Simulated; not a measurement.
## Effect of biaxial strain −2.59 %, plane normal [001], relaxed out of plane on YN

Base system: YN in the rock salt structure (space group Fm-3m, No. 225; a = 4.9060 Å). Axes: x, y, z lie along the cube axes.

It is then changed as follows: compressive biaxial strain of 2.59 % in the plane normal to [001], as in epitaxy on a mismatched substrate; the out-of-plane cell vector and the atoms relax.

The values are results of PBE, no spin-orbit coupling, earlier PAW set, not measurements. Γ-centred 12×12×12 mesh, Fermi–Dirac width 0.05 eV.

```csv
quantity,base,changed,shift
volume per atom,14.76 Å³,14.21 Å³,-0.55 Å³
space group,Fm-3m (No. 225),I4/mmm (No. 139),–
shortest interatomic distance,245.3 pm,238.9 pm,-6.4 pm
energy relative to the base (free energy F),0 meV/atom,+24 meV/atom,+24 meV/atom
"pressure (mean of the normal stresses, compression positive)",0.0 GPa,7.2 GPa,+7.2 GPa
band gap,0.21 eV,zero,–
"valley order (the lowest conduction-band minima on the path, energy above the VBM, named in the base's zone)",X along ⟨100⟩ 0.21 eV,X along [100] 0.05 eV; X along [001] 0.16 eV,–
out-of-plane strain (rough),–,+1.43 %,–
mean in-plane stress (compression positive) (rough),–,+10.8 GPa,–
```

Final structure (turned so that z lies along the plane normal):

```xyz
2
Lattice="3.3792 0.0000 0.0000 0.0000 3.3792 0.0000 1.6896 -1.6896 2.4881" Properties=species:S:1:pos:R:3 pbc="T T T"
N      0.0000     0.0000     0.0000
Y      1.6896     1.6896     0.0000
```

Without a gap, meshes like the base's 12×12×12 leave anisotropic stresses uncertain by several tenths of a GPa, and small strain energies with them. Stability against distortions was not tested. The final runs are not spin-polarised. Gaps under 0.05 eV, about the width of the smearing, are given as zero. The zero or small gap of YN can change with the level of theory.
